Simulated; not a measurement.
Slab thickness and the (010) surface of MnP-type NiSi: the same face, mesh and vacuum, all atoms relaxed in the 1x1 cell under the symmetry of the ideal cut; the real face may buckle or reconstruct.

Host crystal: MnP-type NiSi, a metal or without a clear band gap (PBE).

These are PBE (plane waves to 420 eV, PAW) values and carry that method's errors.

```tsv
atoms	thickness (Å)	γ (J/m²)	work function, top face (eV)	rough cost
12	3.2	?	?	roughly 2.7 core-minutes
20	6.6	?	?	around 6 core-minutes (rough)
28	9.9	1.83	4.75	around 13 core-minutes (rough)
36	13.3	1.83	4.77	very roughly 16 core-minutes
44	16.7	1.83	4.77	around 50 core-minutes (rough)
60	23.4	1.83	4.77	roughly 50 core-minutes
76	30.1	1.83	4.77	about 2.8 core-hours (a rough figure)
```

**Question.** Some entries are withheld; supply them.

**Answer.** 
- 12, γ (J/m²): 1.79
- 12, work function, top face (eV): 4.61
- 20, γ (J/m²): 1.84
- 20, work function, top face (eV): 4.79

**Question.** From which thickness on does the surface energy stay within 0.03 J/m² of the thickest slab's?

**Answer.** from 20 atoms on.
